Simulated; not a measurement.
NiAs-type NiAs was calculated with PBEsol (plane waves, PAW).

Numerical settings: plane-wave cutoff 520 eV, 18×18×12 k mesh (along the axes of the cell as run), Fermi–Dirac smearing 0.05 eV, no spin polarisation, scalar-relativistic PAW data made under PBE.

Properties against volume:

Shape and atoms are relaxed at each volume.

```tsv
V (Å³/atom)	P (GPa)	c (Å)	a (Å)
13.310	6.94	4.882	3.549
13.588	3.27	4.913	3.574
13.865	0.00	4.946	3.598
14.142	-2.90	4.976	3.623
14.420	-5.49	5.007	3.647
```
